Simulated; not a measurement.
This concerns the energy of one form of GaN over another. The value is E(A) − E(B), in meV per atom.

A: GaN (wurtzite, P6₃mc), 4 atoms in the cell, strained: lattice held at the given values, k-point mesh 11×11×6 on the run's own vectors.
```xyz
4
Lattice="3.1869 0.0000 0.0000 -1.5935 2.7600 0.0000 0.0000 0.0000 5.2042" Properties=species:S:1:pos:R:3 pbc="T T T"
N      0.0000     0.0000     0.0032
Ga     0.0000     1.8400     0.6473
N      0.0000     1.8400     2.6053
Ga     0.0000     0.0000     3.2494
```

B: GaN (zinc blende, F-43m), 6 atoms in the cell, strained: lattice held at the given values, k-point mesh 11×11×4 on the run's own vectors.
```
CELL_PARAMETERS angstrom
      3.18693     0.00000     0.00000
     -1.59347     2.75996     0.00000
      0.00000     0.00000     7.80635
ATOMIC_POSITIONS crystal
  N  0.00000 0.00000 0.00000
  Ga 0.33333 0.66667 0.08333
  N  0.33333 0.66667 0.33333
  Ga 0.66667 0.33333 0.41667
  N  0.66667 0.33333 0.66667
  Ga 0.00000 0.00000 0.75000
```

Computed with an electronic-structure code (plane waves, PAW), the program's default PAW set, cutoff 420 eV, 500 eV for r2SCAN. The structures are at rest with PBE, within the held lattices; other levels are single points on them. HSE06 runs on coarser k-point meshes, mended by the PBE difference between the two meshes. Neutral cells; Fermi-Dirac smearing of at most 0.05 eV in the solids, energies taken to zero width. The lattices are those relaxed with PBE or held as stated, so at other levels the solids can be strained, which adds to the spread. A dispersion term (D3(BJ), or D4 for r2SCAN) was computed beside these levels and is taken off wherever the name lacks it. Nuclei at rest; no vibrational terms. The structures are the rest points that the relaxations reached, not proven lowest.

Problem. What is the computed value (HSE06)?

Solution. -9 meV/atom for A less B, so GaN (wurtzite, P6₃mc) (A) lies lower.

Problem. List the value at the remaining levels and say how far they part.

Solution. 
| Level | value (meV/atom) | less HSE06 |
|---|---|---|
| PBE | -5 | 4 |
| r2SCAN | -7 | 2 |

The levels span 4 meV/atom, from HSE06 (-9) to PBE (-5).

The program is a code for electronic structure.
